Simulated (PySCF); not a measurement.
PySCF 2.14.0, unrestricted R2SCAN/def2-svp, df: Zn(Et)2 cation (C[CH2][Zn][CH2]C), charge +1, multiplicity 2, 15 atoms. The geometry is a generated start, not checked to be a minimum at this level.

| Item | Value |
|---|---|
| task | energy |
| method | r2scan |
| basis | def2-svp |
| two-electron scheme | density fitting |
| mol.max_memory | 3000 MB |
| mf.max_cycle | 100 |
| mf.conv_tol | 1e-09 (default) |
| mf.grids.level | 3 (default) |
| basis functions | 137 |
| grid points | 175192 |

```xyz
15

Zn    -0.1148     0.0293     0.2726
C      1.6026    -0.8488     1.0473
C      1.6662    -2.3437     0.7306
H      1.6480    -0.7213     2.1299
H      2.4975    -0.3704     0.6457
H      1.6856    -2.5203    -0.3441
H      0.8124    -2.8742     1.1483
H      2.5711    -2.7857     1.1546
C     -1.7891     0.8913    -0.6072
C     -1.5057     2.3080    -1.1085
H     -2.6199     0.9333     0.0988
H     -2.1339     0.2878    -1.4489
H     -0.7217     2.3118    -1.8649
H     -1.1966     2.9623    -0.2948
H     -2.4019     2.7406    -1.5594
```

Charge 1 and multiplicity 2 are set for this test and not shown to be the ground state.

With the defaults (mf.init_guess = minao, mf.DIIS = CDIIS, mf.diis = true, mf.damp = 0, mf.diis_start_cycle = 1, mf.diis_space = 8, mf.level_shift = 0) it converges in 14 Fock builds. One run each on 2 threads, 1 BLAS thread, with these changes:
- mf.diis_space = 20
- mf.DIIS = EDIIS
- mf.init_guess = 1e
- mf.damp = 0.3, mf.diis_start_cycle = 4
- mf.diis = false, mf.damp = 0.7, mf.diis_start_cycle = 999
- mf.damp = 0.7, mf.diis_start_cycle = 8
- mf.diis_space = 5
- mf.diis = false
- mf.level_shift = 0.3 Hartree

Q: Which of these changes keep the SCF from converging, or lead it to another solution?

A: No convergence: mf.init_guess = 1e; mf.DIIS = EDIIS; mf.diis = false (the run ends without SCF convergence in 100 cycles). The rest reach the solution of the defaults.

```csv
setting,Fock builds,end
the defaults,14,same solution
mf.diis_space = 20,14,same solution
"mf.damp = 0.7, mf.diis_start_cycle = 8",17,same solution
mf.diis_space = 5,17,same solution
"mf.damp = 0.3, mf.diis_start_cycle = 4",18,same solution
mf.level_shift = 0.3 Hartree,18,same solution
"mf.diis = false, mf.damp = 0.7, mf.diis_start_cycle = 999",39,same solution
mf.init_guess = 1e,101,no convergence
mf.DIIS = EDIIS,101,no convergence
mf.diis = false,101,no convergence
```
